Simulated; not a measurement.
Given:

```
CELL_PARAMETERS angstrom
      0.00000     2.91681     2.95134
      2.95134     0.00000     2.95134
      2.95134     2.91681     0.00000
ATOMIC_POSITIONS crystal
  S  0.00000 0.00000 0.00000
  Pb 0.50000 0.50000 0.50000
```

This is rock-salt PbS compressed along y (linear strain −0.0117), with the cell held there and not relaxed. No spin polarisation.

Calculations: PBEsol (plane waves to 420 eV, PAW, spin-orbit coupling left out). k-mesh 10×10×10 (Γ-centred); smearing 0.05 eV (Fermi–Dirac).

Q: What band gap does the calculation give?

A: 0.14 eV.

Q: Estimate the electron mass (principal values).

A: 0.055, 0.15, 0.15 mₑ.

Q: What space group does the calculation give?

A: I4/mmm (No. 139).

With Pb present, leaving out spin-orbit coupling can shift gaps and masses markedly. Masses are band curvatures over ±0.01 Å⁻¹ around the edge. Relaxations keep the symmetry of their start, so a distortion to a lower symmetry or another phase is not found. A zero or small gap at this level can be the functional's error rather than a property of the material.

The program is a quantum-chemistry and plane-wave code.
